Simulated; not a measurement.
# A computed series for ZnS: element substitutions

The reference is ZnS in the zinc blende structure (space group F-43m, No. 216; a = 5.3569 Å).

Each row replaces one element on all its sites; cell and atoms are relaxed.

Levels (PAW, earlier PAW set): PBEsol (420 eV, without spin-orbit coupling); r2SCAN (500 eV, spin-orbit coupling left out); PBEsol+SOC (420 eV, spin-orbit coupling included); HSE06 (420 eV, spin-orbit coupling left out); HSE06+SOC (420 eV, noncollinear with spin-orbit coupling).

Band gaps by level, all at the geometries relaxed with PBEsol:

| case | PBEsol | r2SCAN | PBEsol+SOC | HSE06 | HSE06+SOC |
|---|---|---|---|---|---|
| base | 2.08 eV | 2.78 eV | 2.06 eV | 3.46 eV | 3.43 eV |
| S → Cl | zero | zero | zero | – | – |
| Zn → Cd | 1.01 eV | ? | 1.00 eV | 2.17 eV | 2.15 eV |
| S → Se | 1.23 eV | ? | ? | ? | 2.35 eV |

What belongs in the blanks?


- Zn → Cd, r2SCAN: 1.60 eV
- S → Se, r2SCAN: 1.94 eV
- S → Se, PBEsol+SOC: 1.11 eV
- S → Se, HSE06: 2.49 eV

Single points use the geometry relaxed with PBEsol. Differences between runs with and without spin-orbit coupling are approximate. No phonon test of stability was made. As relaxed here, ZnCl is a hypothetical phase, not in the database extracts checked. The runs without spin-orbit coupling are not spin-polarised. An odd electron count without spin: ZnCl.
